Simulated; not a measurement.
Input and output of a self-consistent single point for the (001) slab of MoSi2 (cut from a parent of space group no. 139; 6 atoms in the cell) (unnamed code).

Level of theory: PBE (plane waves, PAW; the unnamed code).

The change in words: vacuum of 5 angstrom (first run: 14 Å). Reference geometry:
```
CELL_PARAMETERS angstrom
      3.19395     0.00000     0.00000
      0.00000     3.19395     0.00000
      0.00000     0.00000    20.48291
ATOMIC_POSITIONS crystal
  Si 0.50000 0.50000 0.65825
  Si 0.00000 0.00000 0.34175
  Mo 0.00000 0.00000 0.59533
  Si 0.00000 0.00000 0.46759
  Si 0.50000 0.50000 0.53241
  Mo 0.50000 0.50000 0.40466
```

Reference input (self-consistent single point, DFT, PBE, plane waves, default PAW files): basis.ecutwfc = 420 eV; kpoints.mp_grid.grid = 9 9 1; hamiltonian.xc = pbe; hamiltonian.pseudopotentials = {kind: paw} (the program's default PAW files); scf.occupations.method = gaussian; scf.occupations.width = 0.1 eV. This run's input differs from it in these lines:

Unnamed-code input:
```diff
@@ -4,10 +4,10 @@
     - [0.000000, 3.193950, 0.000000]
-    - [0.000000, 0.000000, 20.482914]
+    - [0.000000, 0.000000, 11.482924]
   atoms:
-    - { symbol: Si, position: [0.500000, 0.500000, 0.658252] }
-    - { symbol: Si, position: [0.000000, 0.000000, 0.341748] }
-    - { symbol: Mo, position: [0.000000, 0.000000, 0.595330] }
-    - { symbol: Si, position: [0.000000, 0.000000, 0.467586] }
-    - { symbol: Si, position: [0.500000, 0.500000, 0.532410] }
-    - { symbol: Mo, position: [0.500000, 0.500000, 0.404664] }
+    - { symbol: Si, position: [0.500000, 0.500000, 0.782285] }
+    - { symbol: Si, position: [0.000000, 0.000000, 0.217715] }
+    - { symbol: Mo, position: [0.000000, 0.000000, 0.670047] }
+    - { symbol: Si, position: [0.000000, 0.000000, 0.442181] }
+    - { symbol: Si, position: [0.500000, 0.500000, 0.557812] }
+    - { symbol: Mo, position: [0.500000, 0.500000, 0.329942] }
 basis:
```

The program printed (abridged):

```
SCF iter   1: F=—  HF=-12455.300641 eV  |F-HF|=—  |Δ(HF+E_count)|=         —  Δρ=4.66e-3  dr2=3.71e-2  ethr=1.77e-3  ⟨swp⟩=8.7  Hψ=2258  notcnv=0
all-band conjugate gradients solve this SCF's bands
preconditioner: auto → LDOS
SCF iter   2: F=—  HF=-12455.300734 eV  |F-HF|=—  |Δ(HF+E_count)|=   9.37e-5  Δρ=1.20e-3  dr2=2.91e-3  ethr=8.44e-5  ⟨swp⟩=2.5  Hψ=798  notcnv=0  defer=1
   [... lines left out ...]
SCF iter   4: F=—  HF=-12455.300768 eV  |F-HF|=—  |Δ(HF+E_count)|=   2.40e-4  Δρ=2.21e-4  dr2=1.83e-4  ethr=3.50e-6  ⟨swp⟩=2.0  Hψ=607  notcnv=0  defer=1
SCF iter   5: F=—  HF=-12455.300752 eV  |F-HF|=—  |Δ(HF+E_count)|=   1.60e-5  Δρ=9.77e-5  dr2=1.40e-5  ethr=4.16e-7  ⟨swp⟩=2.8  Hψ=819  notcnv=0  defer=1
SCF iter   6: F=—  HF=-12455.300757 eV  |F-HF|=—  |Δ(HF+E_count)|=   5.05e-6  Δρ=2.04e-5  dr2=1.22e-6  ethr=3.17e-8  ⟨swp⟩=2.1  Hψ=705  notcnv=0  defer=1
SCF iter   7: F=-12455.300757 eV  HF=-12455.300757 eV  |F-HF|=2.41e-8  |Δ(HF+E_count)|=   7.51e-8  Δρ=5.60e-6  dr2=7.20e-8  ethr=2.27e-10  ⟨swp⟩=9.6  Hψ=2274  notcnv=0
SCF 1 converged in 7 iterations: F = -12455.300757 eV  dr2 = 7.20e-8
Free energy (F): -12455.300757 eV
Internal energy: -12455.278238 eV  (E = F + TS)
E sigma→0 (E₀):  -12455.289498 eV
Entropy (-TS):   -0.022519 eV (-3.753 meV/atom)
Fermi energy:    9.494234 eV
--- Forces (eV/Å), atoms counted from 1 ---
  atom   1  Si     0.00000000     0.00000000    -0.24897499
  atom   2  Si    -0.00000000     0.00000000     0.24897499
  atom   3  Mo     0.00000000     0.00000000     0.04007199
  atom   4  Si     0.00000000     0.00000000     0.12672683
  atom   5  Si     0.00000000     0.00000000    -0.12672683
  atom   6  Mo    -0.00000000     0.00000000    -0.04007199
--- Stress (GPa, compression-positive) ---
        0.597950      -0.000000       0.000000
       -0.000000       0.597950       0.000000
        0.000000       0.000000      -2.674677
  P = ⅓ Tr σ = -0.4929 GPa (-4.929 kbar)
  The stress holds the Pulay correction. Without it, at fixed plane waves, as pw.x and ABINIT print it: P = -0.5186 GPa
```

The run converged in 7 iterations. Against the reference run the free energy drops by 4.2 meV/atom and the largest force goes from 0.305 to 0.249 eV/Å.

The starting cell has typed, rounded lattice constants, without a prior relaxation at this level. The slab is cut from that crystal, and its faces are unrelaxed. Its lattice was rescaled by up to half a per cent. Spin polarisation is off.
